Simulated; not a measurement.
Consider SiC in the wurtzite structure (space group P6_3mc, No. 186; a = 3.0760 Å, c = 5.0478 Å).

One thing is altered: every lattice vector is shortened by 0.79 %, atoms relaxed at fixed cell.

Levels (PAW, earlier PAW set): PBEsol (420 eV, no spin-orbit coupling); PBEsol+SOC (420 eV, noncollinear with spin-orbit coupling).

The geometry is relaxed with PBEsol.

```
Property                                    Result
----------------------------  --------------------
PBEsol band gap                            2.08 eV
PBEsol valence-band top at Γ  0.00, 0.00, -0.11 eV
PBEsol smallest direct gap                 3.91 eV
```

**Question.** Predict the band gap, valence-band top at Γ and smallest direct gap from PBEsol+SOC.

**Answer.** The band gap is still 2.08 eV; the valence-band top at Γ (three highest Kramers pairs, from the VBM) changes from 0.00, 0.00, -0.11 eV to 0.00, -0.01, -0.12 eV; the smallest direct gap is still 3.91 eV.

Single points use the geometry relaxed with PBEsol. The spin-orbit shifts are approximate. The cells carry an imposed strain or load. No phonon test of stability was made.
